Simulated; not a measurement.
The step of the vacuum level across the slab (top less bottom) in a series of structures.

Cell A: a bilayer of two flat hexagonal BN sheets, not a zinc-blende film, of composition B2N2 on the in-plane vectors of BN (zinc blende, F-43m) (111), 4 atoms, hexagonal cell of 2.55 Å (5.6 Å²), symmetry P3m1, 3.4 Å thick under 16 Å of vacuum, in-plane vectors held at the crystal's; planes from bottom to top: BN × 2; spin state with PBE: run without spin, k-point mesh 14×14×1.
```yaml
crystal:
  lattice:
    - [2.54972, 0.00000, 0.00000]
    - [-1.27486, 2.20812, 0.00000]
    - [0.00000, 0.00000, 19.39081]
  atoms:
    - { symbol: B, position: [0.00000, 0.00000, 0.41347] }
    - { symbol: N, position: [0.33333, 0.66667, 0.41341] }
    - { symbol: B, position: [0.33333, 0.66667, 0.58651] }
    - { symbol: N, position: [0.66667, 0.33333, 0.58661] }
```

Cell B: a bilayer of two flat hexagonal BN sheets in another stacking, of composition B2N2 on the in-plane vectors of BN (zinc blende, F-43m) (111), but not a cut of that crystal, 4 atoms, hexagonal cell of 2.55 Å (5.6 Å²), symmetry P3m1, 3.4 Å thick under 16 Å of vacuum, so it may be strained; planes from bottom to top: BN × 2; a model cell; spin state with PBE: run without spin, k-point mesh 14×14×1.
```yaml
crystal:
  lattice:
    - [2.54972, 0.00000, 0.00000]
    - [-1.27486, 2.20812, 0.00000]
    - [0.00000, 0.00000, 19.39081]
  atoms:
    - { symbol: B, position: [0.00000, 0.00000, 0.41349] }
    - { symbol: N, position: [0.33333, 0.66667, 0.41339] }
    - { symbol: B, position: [0.66667, 0.33333, 0.58653] }
    - { symbol: N, position: [0.00000, 0.00000, 0.58659] }
```

Computed with an electronic-structure code (plane waves, PAW), its PAW set soft_1, cutoff 420 eV, 500 eV for r2SCAN. The structures are at rest with PBE+D3(BJ), within the held lattices; other levels are single points on them. HSE06 runs on coarser k-point meshes. Neutral cells; Fermi-Dirac smearing of at most 0.05 eV in the solids, energies taken to zero width. The lattices are those relaxed with PBE+D3(BJ) or held as stated, so at other levels the solids can be strained, which adds to the spread. Values are for these cell sizes. A dispersion term ran beside these levels; it doesn't touch the electrons. The step measures the slab's dipole per area along the normal.

### Question
Give the step of the vacuum level across the slab (top less bottom) (eV) at the level r2SCAN, cell by cell.

### Answer
| system | r2SCAN |
|---|---|
| A | 0.11 |
| B | -0.11 |

With r2SCAN the value of A exceeds that of B by 0.22 eV.

### Question
And at the other levels?

### Answer
| cell | PBE | HSE06 |
|---|---|---|
| A | 0.12 | 0.11 |
| B | -0.12 | -0.11 |

With PBE the value of A exceeds that of B by 0.24 eV. With HSE06 the value of A exceeds that of B by 0.22 eV.

The program is a quantum-chemistry and plane-wave code.
